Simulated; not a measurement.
Start from TiO₂ in the anatase structure (space group I4_1/amd, No. 141; a = 3.7697 Å, c = 9.5521 Å).

Levels (PAW): PBEsol (420 eV, spin-orbit coupling left out); r2SCAN (500 eV, spin-orbit coupling left out).

The geometry is relaxed with PBEsol.

```
Quantity                       Value
--------------------------  --------
PBEsol band gap              2.11 eV
PBEsol smallest direct gap   2.44 eV
PBEsol pressure             0.00 GPa
```

Q: Predict the band gap, smallest direct gap and pressure from r2SCAN.

A: The band gap grows by 0.43 eV to 2.54 eV; the smallest direct gap rises by 0.441 eV, from 2.44 eV to 2.89 eV; the pressure goes from zero to 1.64 GPa.

Single points use the geometry relaxed with PBEsol. Their cutoffs differ, which shifts pressures a little. Whether these cells are dynamically stable was not tested. The base started in C2/c and relaxed to I4_1/amd at this level. All final runs are without spin polarisation.
